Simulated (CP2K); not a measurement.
Band structure of ScCuO2 (P1, 8 atoms in the cell).

```
ScCuO2
1.0
    3.22138     0.00000     0.00000
   -1.61069     2.78980     0.00000
    0.00000     0.00000    11.38010
Sc Cu O
2 2 4
Direct
  0.01334   0.99634   0.99731
  0.00743   0.01165   0.49887
  0.64633   0.33590   0.74962
  0.32990   0.65991   0.24965
  0.35671   0.68291   0.41226
  0.65431   0.32614   0.59140
  0.66400   0.34255   0.91400
  0.32799   0.64460   0.08689
```

Level of theory: CP2K 2026.2 with LDA (Pade form), GPW, DZVP-MOLOPT-SR-GTH basis, GTH-PADE potentials (GTH_POTENTIALS).

Settings: CUTOFF = 600 Ry; REL_CUTOFF = 40 Ry; KPOINTS/SCHEME = MONKHORST-PACK 5 5 2; GAMMA_CENTERED = T; XC_FUNCTIONAL = PADE; Sc/BASIS_SET = DZVP-MOLOPT-SR-GTH; Sc/POTENTIAL = GTH-PADE-q11; Cu/BASIS_SET = DZVP-MOLOPT-SR-GTH; Cu/POTENTIAL = GTH-PADE-q11; O/BASIS_SET = DZVP-MOLOPT-SR-GTH; O/POTENTIAL = GTH-PADE-q6; METHOD = GPW; EPS_DEFAULT = 1e-10; EXTRAPOLATION = USE_GUESS.

The starting cell comes from a database of computed structures (which also holds hypothetical and non-ambient phases and stackings), without a prior relaxation at this level. Its atoms were displaced at random from the sites of space group no. 194. Values carry the incompleteness of an atom-centred basis.

Problem. Predict the gap along the standard path and the places of the band edges.

Solution. The gap along the path is 2.28 eV, direct at M to within 0.01 eV.

Levels in eV from the top of the valence band on the SCF mesh, bands 31 to 35:
```tsv
point	31	32	33	34	35
Γ	-0.99	-0.98	-0.29	-0.28	2.48
M	-0.59	-0.57	-0.14	0.03	2.32
K	-0.84	-0.41	-0.04	-0.03	2.94
A	-0.59	-0.58	-0.56	-0.55	3.07
L	-0.62	-0.60	-0.02	0.01	2.47
H	-0.61	-0.59	-0.03	-0.01	3.13
```

Higher empty bands are left out: an atom-centred basis made for the valence describes them poorly.
